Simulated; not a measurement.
## A computed series for Cs2SnI6: element substitutions

Take Cs$_{2}$SnI$_{6}$ (space group Fm-3m, No. 225) as the base.

```
CELL_PARAMETERS angstrom
      0.00000     5.77512     5.77512
      5.77512     0.00000     5.77512
      5.77512     5.77512     0.00000
ATOMIC_POSITIONS crystal
  Cs 0.25000 0.25000 0.25000
  Cs 0.75000 0.75000 0.75000
  Sn 0.00000 0.00000 0.00000
  I  0.75152 0.24848 0.24848
  I  0.24848 0.75152 0.75152
  I  0.24848 0.75152 0.24848
  I  0.75152 0.24848 0.75152
  I  0.24848 0.24848 0.75152
  I  0.75152 0.75152 0.24848
```

Each row replaces one element on all its sites; cell and atoms are relaxed.

The values are results of DFT with PBEsol, PAW potentials and a 420 eV plane-wave cutoff, scalar-relativistic without spin-orbit coupling, not measurements.

```tsv
change	shortest interatomic distance	density
base	287.0 pm	4.94 g/cm³
Sn → Tl	___	5.35 g/cm³
Cs → Na	285.1 pm	___
Cs → Li	___	___
```

### Question
Some entries are withheld; estimate them.

### Answer

- Sn → Tl, shortest interatomic distance: 296.0 pm
- Cs → Na, density: 4.27 g/cm³
- Cs → Li, shortest interatomic distance: 284.4 pm
- Cs → Li, density: 4.20 g/cm³

Stability against distortions was not tested. As relaxed here, Cs2TlI6, Na2SnI6 and Li2SnI6 are hypothetical phases, not in the database extracts checked. All final runs are without spin polarisation. An odd electron count without spin: Cs2TlI6.
